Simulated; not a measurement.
# Nb on the Si site in 3C silicon carbide

These are PBE, PAW (plane waves to 420 eV) values and carry that method's errors. Cell: 64 sites, 2×2×2; final energies on a 2×2×2 shifted mesh. Site at the start: the Si site. Energies of charged states are corrected for periodic images (point charge plus alignment at distant sites). Dielectric constants: PBE linear response of the host. Host gap at this level: 1.37 eV. A cell of this size leaves errors of a few tenths of an eV. Levels are measured in PBE's own, too narrow, gap. Spin–orbit coupling is left out. Each state is the lowest found from its start.

Formation energies E_f are given with the Fermi level at the valence-band maximum. Chemical conditions: C-rich (Δμ(Si) = -0.41 eV, Δμ(Nb) = -0.86 eV, bounded by Nb5Si3 (I4/mcm); only phases computed here count, gases as isolated molecules at 0 K); Si-rich (Δμ(Si) = 0.00 eV, Δμ(Nb) = -1.10 eV, bounded by Nb5Si3 (I4/mcm); only phases computed here count, gases as isolated molecules at 0 K). Reference phases: Nb: bcc Nb, Si: silicon. NbC and NbSi2 aren't among the computed phases. They would hold the chemical potential of Nb lower, NbC under C-rich and NbSi2 under Si-rich conditions, so the formation energies below are too low for SiC in equilibrium with them.

```json
[
 {"charge": "+2*", "moment (μB)": "fractional", "largest move off a lattice site (Å)": "0.13", "image correction with alignment (eV)": "–", "E_f, C-rich (eV)": "–", "E_f, Si-rich (eV)": "–", "above the lowest spin state (eV)": "0.00"},
 {"charge": "+1", "moment (μB)": "not spin-polarised", "largest move off a lattice site (Å)": "0.13", "image correction with alignment (eV)": "0.50", "E_f, C-rich (eV)": "2.14", "E_f, Si-rich (eV)": "2.79", "above the lowest spin state (eV)": "0.00"},
 {"charge": "0*", "moment (μB)": "1.0", "largest move off a lattice site (Å)": "0.18", "image correction with alignment (eV)": "–", "E_f, C-rich (eV)": "–", "E_f, Si-rich (eV)": "–", "above the lowest spin state (eV)": "0.00"},
 {"charge": "−1*", "moment (μB)": "2.0", "largest move off a lattice site (Å)": "0.17", "image correction with alignment (eV)": "–", "E_f, C-rich (eV)": "–", "E_f, Si-rich (eV)": "–", "above the lowest spin state (eV)": "0.00"},
 {"charge": "−1*", "moment (μB)": "not spin-polarised", "largest move off a lattice site (Å)": "0.21", "image correction with alignment (eV)": "–", "E_f, C-rich (eV)": "–", "E_f, Si-rich (eV)": "–", "above the lowest spin state (eV)": "0.08"}
]
```

* At this level the carriers' energies lie within the host's bands: at charge +2 holes occupy the valence band; at charge 0 electrons occupy the conduction band; at charge −1 electrons occupy the conduction band. Such a state is shallow, a resonance of the defect within the band (which the full moments at charges 0 and −1 suggest) or no state of the defect, and this cell gives it no level in the gap.

Flagged in the runs: a doubtful potential alignment.
